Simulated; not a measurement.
Starting structure for SiH4 on the (0001) surface of beta Si3N4 (outer Si closed by NH2 and outer N by H; a constructed slab, bottom: 4 N + 3 Si), one in a cell of 51 Å², started at the site 'hollow H-H-H'.

Host crystal: beta Si3N4, with a band gap (PBE, scalar-relativistic without spin-orbit coupling).

```yaml
crystal:
  lattice:
    - [7.66371, 0.00000, 0.00000]
    - [-3.83185, 6.63697, 0.00000]
    - [0.00000, 0.00000, 27.50000]
  atoms:
    - { symbol: N, position: [0.02930, 0.69225, 0.42186] }
    - { symbol: N, position: [0.30979, 0.33713, 0.42186] }
    - { symbol: N, position: [0.66490, 0.97277, 0.42186] }
    - { symbol: N, position: [0.66800, 0.33405, 0.41242] }
    - { symbol: Si, position: [0.40849, 0.17861, 0.41826] }
    - { symbol: Si, position: [0.77208, 0.59356, 0.41826] }
    - { symbol: Si, position: [0.82344, 0.22999, 0.41826] }
    - { symbol: N, position: [0.33467, 0.66739, 0.47095] }
    - { symbol: N, position: [0.33044, 0.03787, 0.47169] }
    - { symbol: N, position: [0.70938, 0.67161, 0.47169] }
    - { symbol: N, position: [0.96419, 0.29271, 0.47169] }
    - { symbol: Si, position: [0.18117, 0.77606, 0.47285] }
    - { symbol: Si, position: [0.22600, 0.40521, 0.47285] }
    - { symbol: Si, position: [0.59685, 0.82089, 0.47285] }
    - { symbol: N, position: [0.03848, 0.70873, 0.52650] }
    - { symbol: N, position: [0.29329, 0.32983, 0.52651] }
    - { symbol: N, position: [0.67222, 0.96358, 0.52650] }
    - { symbol: N, position: [0.66800, 0.33406, 0.52724] }
    - { symbol: Si, position: [0.40582, 0.18054, 0.52535] }
    - { symbol: Si, position: [0.77668, 0.59624, 0.52534] }
    - { symbol: Si, position: [0.82151, 0.22539, 0.52535] }
    - { symbol: N, position: [0.33465, 0.66738, 0.58577] }
    - { symbol: N, position: [0.33771, 0.02867, 0.57634] }
    - { symbol: N, position: [0.69287, 0.66431, 0.57633] }
    - { symbol: N, position: [0.97337, 0.30914, 0.57635] }
    - { symbol: Si, position: [0.17921, 0.77145, 0.57993] }
    - { symbol: Si, position: [0.23059, 0.40788, 0.57994] }
    - { symbol: Si, position: [0.59415, 0.82282, 0.57993] }
    - { symbol: H, position: [0.07817, 0.62237, 0.39805] }
    - { symbol: H, position: [0.37965, 0.45587, 0.39805] }
    - { symbol: H, position: [0.54616, 0.92392, 0.39806] }
    - { symbol: N, position: [0.34012, 0.02504, 0.36702] }
    - { symbol: H, position: [0.39669, 0.09869, 0.33505] }
    - { symbol: H, position: [0.19203, 0.91789, 0.36402] }
    - { symbol: N, position: [0.68690, 0.66200, 0.36703] }
    - { symbol: H, position: [0.70417, 0.60562, 0.33505] }
    - { symbol: H, position: [0.72783, 0.81010, 0.36406] }
    - { symbol: N, position: [0.97703, 0.31512, 0.36703] }
    - { symbol: H, position: [0.90336, 0.29778, 0.33505] }
    - { symbol: H, position: [0.08422, 0.27421, 0.36407] }
    - { symbol: H, position: [0.45639, 0.07756, 0.60016] }
    - { symbol: H, position: [0.62299, 0.54557, 0.60014] }
    - { symbol: H, position: [0.92453, 0.37902, 0.60016] }
    - { symbol: N, position: [0.02560, 0.68624, 0.63117] }
    - { symbol: H, position: [0.91843, 0.72717, 0.63413] }
    - { symbol: H, position: [0.09929, 0.70356, 0.66314] }
    - { symbol: N, position: [0.31586, 0.33962, 0.63118] }
    - { symbol: H, position: [0.27483, 0.19153, 0.63424] }
    - { symbol: H, position: [0.29901, 0.39646, 0.66313] }
    - { symbol: N, position: [0.66252, 0.97636, 0.63117] }
    - { symbol: H, position: [0.81061, 0.08351, 0.63416] }
    - { symbol: H, position: [0.60608, 0.90264, 0.66314] }
    - { symbol: Si, position: [0.14170, 0.93979, 0.73005] }
    - { symbol: H, position: [0.32438, 0.93979, 0.71186] }
    - { symbol: H, position: [0.14170, 0.12247, 0.71186] }
    - { symbol: H, position: [0.95902, 0.75711, 0.71186] }
    - { symbol: H, position: [0.14170, 0.93979, 0.78423] }
```

Calculation: PBE with D3(BJ) dispersion (plane waves to 420 eV, PAW).

Set-up: 57 atoms, 9.0 Å thick at the start with caps and adatoms under the adsorbate (thin: gaps and levels are the slab's own); mesh 3x3x1; 0.01 eV smearing; dipole correction on; 26 atoms held, the rest relaxed; no symmetry held; no spin, no spin-orbit, no U. Held atoms (counted from 1): 1, 2, 3, 4, 5, 6, 7, 8, 9, 10, 11, 12, 13, 14, 29, 30, 31, 32, 33, 34, 35, 36, 37, 38, 39, 40.

Which atoms move most when this structure relaxes, how far, and what energy is gained?

the energy falls by 0.21 eV. At the end no host atom lies within bonding distance. In D3-corrected PBE it is, or lies within 0.03 eV of, the lowest of the starts that converged. Moves over a fifth of the largest (Å, atoms counted from 1):

```tsv
atom	Δx	Δy	Δz
H56	0.69	0.00	0.95
H55	-0.67	-0.71	-0.11
H57	-0.25	0.96	0.01
H54	-0.34	0.74	-0.04
Si53	-0.14	0.25	0.19
```

Path of the relaxation:

| step | E − E_final (eV) | largest force component (eV/Å) |
|---|---|---|
| 1 | 0.212 | 0.390 |
| 4 | 0.021 | 0.049 |
| 8 | 0.014 | 0.048 |
| 11 | 0.009 | 0.039 |
| 14 | 0.005 | 0.009 |
| 17 | 0.003 | 0.033 |
| 21 | 0.001 | 0.061 |
| 24 | 0.000 | 0.010 |
